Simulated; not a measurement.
Worked example: self-consistent single point of ZrO2 (P2_1/c, 12 atoms in the cell) in the unnamed code.

Method: RPBE-D3BJ, PAW files made with PBE (plane waves; the unnamed code).

```xyz
12
Lattice="5.1380 0.0000 0.0000 0.0000 5.2119 0.0000 -0.8712 0.0000 5.2413" Properties=species:S:1:pos:R:3 pbc="T T T"
Zr     3.0298     4.9922     4.1427
Zr     1.2371     0.2197     1.0986
Zr     0.8015     2.3863     3.7192
Zr     3.4653     2.8256     1.5221
O     -0.3795     0.8667     4.4227
O      4.6464     4.3452     0.8185
O      4.2108     3.4726     3.4392
O      0.0561     1.7393     1.8021
O      2.8109     1.3416     0.1122
O      1.4560     3.8703     5.1291
O      1.8916     3.9476     2.5085
O      2.3753     1.2643     2.7328
```

Reference input (self-consistent single point, DFT, PBE, plane waves, PAW files): kpoints.mp_grid.grid = 5 5 4; hamiltonian.xc = pbe; hamiltonian.pseudopotentials = {kind: paw} (the program's default PAW files); scf.occupations.method = fixed. This run's input differs from it in these lines:

Unnamed-code input:
```diff
@@ -23,3 +23,4 @@
 hamiltonian:
-  xc: pbe
+  xc: rpbe
+  dispersion: d3bj
   pseudopotentials:
```

Output (repeated stretches shortened):

```
SCF iter   1: F=—  HF=-21351.816160 eV  |F-HF|=—  |Δ(HF+E_count)|=         —  Δρ=5.79e-2  dr2=4.68e0  ethr=3.10e-3  ⟨swp⟩=3.5  Hψ=6568  notcnv=0  defer=270
all-band conjugate gradients solve this SCF's bands
preconditioner: auto → Resta (q_TF=auto, 2.561 Å⁻¹)
SCF iter   2: F=—  HF=-21351.506947 eV  |F-HF|=—  |Δ(HF+E_count)|=   3.09e-1  Δρ=3.37e-2  dr2=1.31e0  ethr=3.10e-3  ⟨swp⟩=2.2  Hψ=3097  notcnv=0  defer=309
   [... lines left out ...]
SCF iter   6: F=—  HF=-21351.606283 eV  |F-HF|=—  |Δ(HF+E_count)|=   1.25e-4  Δρ=6.35e-4  dr2=5.20e-4  ethr=7.72e-6  ⟨swp⟩=2.0  Hψ=2911  notcnv=0  defer=330
SCF iter   7: F=—  HF=-21351.607396 eV  |F-HF|=—  |Δ(HF+E_count)|=   1.11e-3  Δρ=1.61e-4  dr2=3.49e-5  ethr=5.42e-7  ⟨swp⟩=2.0  Hψ=3229  notcnv=0  defer=330
SCF iter   8: F=—  HF=-21351.607434 eV  |F-HF|=—  |Δ(HF+E_count)|=   3.79e-5  Δρ=3.02e-5  dr2=1.32e-6  ethr=3.64e-8  ⟨swp⟩=2.0  Hψ=3024  notcnv=0  defer=247
SCF iter   9: F=-21351.607438 eV  HF=-21351.607438 eV  |F-HF|=6.96e-8  |Δ(HF+E_count)|=   4.40e-6  Δρ=7.12e-6  dr2=6.68e-8  ethr=1.04e-10  ⟨swp⟩=13.0  Hψ=11863  notcnv=0
SCF 1 converged in 9 iterations: F = -21351.607438 eV  dr2 = 6.68e-8
Free energy (F): -21351.607438 eV
Internal energy: -21351.607438 eV  (E = F + TS)
E sigma→0 (E₀):  -21351.607438 eV
Fermi energy:    10.625130 eV
--- Forces (eV/Å), atoms counted from 1 ---
  atom   1  Zr    -0.39147458    -0.04605061    -0.06239490
  atom   2  Zr     0.39147458     0.04605061     0.06239490
  atom   3  Zr     0.39147458    -0.04605061     0.06239490
  atom   4  Zr    -0.39147458     0.04605061    -0.06239490
  atom   5  O     -0.00373519     0.00101063    -0.08689715
  atom   6  O      0.00373519    -0.00101063     0.08689715
  atom   7  O      0.00373519     0.00101063     0.08689715
  atom   8  O     -0.00373519    -0.00101063    -0.08689715
  atom   9  O      0.09142109    -0.01431798    -0.00880521
   [... lines left out ...]
  atom  12  O      0.09142109     0.01431798    -0.00880521
--- Stress (GPa, compression-positive) ---
      -10.746847       0.000000       0.213047
        0.000000     -10.825266       0.000000
        0.213048       0.000000     -11.493600
  P = ⅓ Tr σ = -11.0219 GPa (-110.219 kbar)
  The stress holds the Pulay correction. Without it, at fixed plane waves, as pw.x and ABINIT print it: P = -11.3487 GPa
```

The run converged in 9 iterations. Against the reference run the pressure goes from 5.61 to -11.02 GPa, the largest force goes from 0.091 to 0.399 eV/Å and the gap on the mesh goes from 3.731 to 3.788 eV.

The starting cell comes from a database of computed structures (which also holds hypothetical and non-ambient phases and stackings), without a prior relaxation at this level. Its lattice was rescaled by a random factor within 2.5 % of one. With a pressure of about -11 GPa the cell is away from its equilibrium volume at this level. The unnamed code's pressure includes its estimate of the finite-basis (Pulay) stress.
